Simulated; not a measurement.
The parent structure is CrCuO2 (space group R-3m, No. 166; a = 2.964 Å, c = 16.920 Å (hexagonal axes); ferromagnetic).

Calculations: Kohn–Sham DFT with the PBEsol functional, run with PAW and 420 eV plane waves, no spin-orbit coupling.

One change was made to it. Results:

The band gap changes from 0.92 eV to zero; the volume per atom decreases by 0.162 Å³, from 10.73 Å³ to 10.56 Å³. The parent was run ferromagnetic, the changed compound without spin polarisation.

Task: Which change produced these results?
A) Cr → Mo
B) Cu → Au
C) Cr → W

Result: A, Cr → Mo. For comparison, the volume per atom in the other runs: Cr → W gives 10.67 Å³; Cu → Au gives 11.75 Å³.

Spin-orbit coupling, missing from the scalar runs, can matter with Au. Stability against distortions was not tested. As relaxed here, CuMoO2 and CuWO2 are hypothetical phases, not in the database extracts checked. For CrAuO2 in this form, whether it has been made was not checked. No Hubbard U is applied and the magnetic states are those set for the runs (CuMoO2 not spin-polarised; CrCuO2 ferromagnetic; CuWO2 not spin-polarised; CrAuO2 ferromagnetic); small cells can't hold the antiferromagnetic order that many such compounds have, so gaps and moments can be off. A gap here joins edges of opposite spin (a spin-flip gap). Spin-polarised in the final run: base and CrAuO2; the other runs are not. CuMoO2 and CuWO2 have an odd electron count, so without spin polarisation their gap is zero by construction; magnetic states, which could open a gap and change the volume, were not tried in these runs. CuMoO2 and CuWO2 changed shape markedly on relaxing (a shorter, c longer) but kept the space group R-3m, with Cu bonded to two O and Mo or W to six.
